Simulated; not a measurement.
Unnamed-code run on ZnS (P6_3mc, 28 atoms in the cell): self-consistent single point.

Level of theory: r2SCAN, PAW files made with PBE (plane waves; the unnamed code).

```xyz
28
Lattice="3.8330 0.0000 0.0000 -1.9165 3.3195 0.0000 0.0000 0.0000 43.8878" Properties=species:S:1:pos:R:3 pbc="T T T"
Zn     1.9165     1.1065     3.1380
Zn     0.0000     2.2130    25.0819
Zn     0.0000     0.0000    28.2155
Zn     0.0000     0.0000     6.2716
Zn     0.0000     2.2130    34.4827
Zn     1.9165     1.1065    12.5388
Zn     0.0000     0.0000    15.6767
Zn     0.0000     0.0000    37.6206
Zn     1.9165     1.1065    40.7542
Zn     0.0000     2.2130    18.8103
Zn     0.0000     2.2130     9.4052
Zn     1.9165     1.1065    31.3491
Zn     0.0000     2.2130     0.0000
Zn     1.9165     1.1065    21.9439
S      0.0000     2.2130    21.1539
S      1.9165     1.1065    43.0978
S      0.0000     2.2130     2.3524
S      1.9165     1.1065    24.2963
S      1.9165     1.1065    14.8911
S      0.0000     2.2130    36.8350
S      0.0000     0.0000    18.0247
S      0.0000     0.0000    39.9686
S      1.9165     1.1065    33.6971
S      0.0000     2.2130    11.7532
S      0.0000     0.0000     8.6196
S      0.0000     0.0000    30.5635
S      1.9165     1.1065     5.4860
S      0.0000     2.2130    27.4299
```

Reference input (self-consistent single point, DFT, revPBE, plane waves, PAW files made with PBE): basis.ecutwfc = 420 eV; kpoints.mp_grid.grid = 5 5 1; hamiltonian.xc = revpbe; hamiltonian.pseudopotentials = {kind: paw} (the program's default PAW files); scf.occupations.method = fixed. This run's input differs from it in these lines:

Unnamed-code input:
```diff
@@ -35,3 +35,3 @@
 basis:
-  ecutwfc: 420.0 eV
+  ecutwfc: 500.0 eV
 kpoints:
@@ -39,3 +39,3 @@
 hamiltonian:
-  xc: revpbe
+  xc: r2scan
   pseudopotentials: { paw: { folder: ./paw }, kind: paw }
```

Output, abridged:

```
SCF iter   1: F=—  HF=-59268.960383 eV  |F-HF|=—  |Δ(HF+E_count)|=         —  Δρ=5.33e-2  dr2=8.31e0  dr2_τ=1.88e-1  ethr=3.10e-3  ⟨swp⟩=5.0  Hψ=3121  notcnv=0  defer=109
all-band conjugate gradients solve this SCF's bands
preconditioner: auto → Resta (q_TF=auto, 2.389 Å⁻¹)
SCF iter   2: F=—  HF=-59268.133402 eV  |F-HF|=—  |Δ(HF+E_count)|=   8.27e-1  Δρ=1.80e-2  dr2=1.41e0  dr2_τ=2.13e-2  ethr=3.10e-3  ⟨swp⟩=2.0  Hψ=1481  notcnv=0  defer=109
   [... lines left out ...]
SCF iter   8: F=—  HF=-59268.210201 eV  |F-HF|=—  |Δ(HF+E_count)|=   2.62e-4  Δρ=7.54e-5  dr2=1.52e-5  dr2_τ=1.46e-7  ethr=8.74e-9  ⟨swp⟩=2.0  Hψ=1236  notcnv=0  defer=109
SCF iter   9: F=—  HF=-59268.210195 eV  |F-HF|=—  |Δ(HF+E_count)|=   6.21e-6  Δρ=9.68e-6  dr2=3.70e-7  dr2_τ=9.29e-9  ethr=6.02e-9  ⟨swp⟩=2.0  Hψ=1220  notcnv=0  defer=109
SCF iter  10: F=-59268.210195 eV  HF=-59268.210195 eV  |F-HF|=3.74e-9  |Δ(HF+E_count)|=   1.65e-7  Δρ=2.12e-6  dr2=2.88e-8  dr2_τ=2.24e-9  ethr=3.97e-11  ⟨swp⟩=22.0  Hψ=6382  notcnv=0
SCF 1 converged in 10 iterations: F = -59268.210195 eV  dr2 = 2.88e-8
Free energy (F): -59268.210195 eV
Internal energy: -59268.210195 eV  (E = F + TS)
E sigma→0 (E₀):  -59268.210195 eV
Fermi energy:    5.357970 eV
--- Forces (eV/Å), atoms counted from 1 ---
  atom   1  Zn    -0.00000000     0.00000000     0.00341613
  atom   2  Zn     0.00000000    -0.00000000     0.00341613
  atom   3  Zn    -0.00000000    -0.00000000    -0.00334022
  atom   4  Zn    -0.00000000     0.00000000    -0.00334022
  atom   5  Zn     0.00000000    -0.00000000     0.01992174
   [... 19 lines left out ...]
  atom  25  S      0.00000000    -0.00000000     0.00316919
  atom  26  S     -0.00000000     0.00000000     0.00316919
  atom  27  S      0.00000000    -0.00000000     0.00046286
  atom  28  S     -0.00000000     0.00000000     0.00046286
--- Stress (GPa, compression-positive) ---
       -1.284769      -0.000000       0.000000
       -0.000000      -1.284769       0.000000
        0.000000       0.000000      -1.456350
  P = ⅓ Tr σ = -1.3420 GPa (-13.420 kbar)
  The stress holds the Pulay correction. Without it, at fixed plane waves, as pw.x and ABINIT print it: P = -1.3942 GPa
```

The run converged in 10 iterations. Against the reference run the pressure goes from 2.69 to -1.34 GPa, the largest force stays at 0.029 eV/Å and the gap on the mesh goes from 2.190 to 2.619 eV.

The starting cell comes from a database of computed structures (which also holds hypothetical and non-ambient phases and stackings), without a prior relaxation at this level. Its lattice was rescaled by a random factor within 2.5 % of one. The unnamed code's pressure includes its estimate of the finite-basis (Pulay) stress.

Cost on one core of a shared machine: roughly 60 s.
